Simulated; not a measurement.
# MnSi, pressure series

Take MnSi (space group P2_13, No. 198; a = 4.557 Å; ferromagnetic) as the base.

Cell and atoms are relaxed at each pressure, from ferromagnetic starting moments. The base holds about 2.2 μB per Mn, far more than real MnSi, a weak helimagnet. The moments aren't held fixed, so the electronic state can change along the series and the density need not vary smoothly.

All numbers come from Kohn–Sham DFT with the r2SCAN functional, run with PAW and 500 eV plane waves, without spin-orbit coupling.

Notes on the quantities. enthalpy: H = E + PV relative to the base's energy.

```json
[
 {"case": "base", "density": "5.83 g/cm³", "enthalpy": "–"},
 {"case": "pressure 0.9 GPa", "density": "5.86 g/cm³", "enthalpy": "+0.07 eV/atom"},
 {"case": "pressure 2.1 GPa", "density": "5.89 g/cm³", "enthalpy": "+0.15 eV/atom"},
 {"case": "pressure 4.5 GPa", "density": "…", "enthalpy": "+0.33 eV/atom"},
 {"case": "pressure 9 GPa", "density": "6.09 g/cm³", "enthalpy": "+0.65 eV/atom"},
 {"case": "pressure 15 GPa", "density": "6.26 g/cm³", "enthalpy": "+1.07 eV/atom"},
 {"case": "pressure 22.5 GPa", "density": "…", "enthalpy": "+1.55 eV/atom"}
]
```

### Question
Complete the table.

### Answer

- pressure 4.5 GPa, density: 5.96 g/cm³
- pressure 22.5 GPa, density: 6.64 g/cm³

The last step, from 15 to 22.5 GPa, compresses the crystal far more than the smooth trend before it. This points to a change of electronic state, most likely a loss of Mn moment. The pressure of the change isn't located: each run starts from the structure of the one before, and the large-volume state can persist past the point where the denser one has the lower enthalpy.

The magnetic state is the one reached from the starting moments; the real material's order can differ, and small cells can't hold many antiferromagnetic ones. Load acts through the strain it causes; cell and atoms are relaxed under it. No phonon test of stability was made. No other phases were tried under pressure.
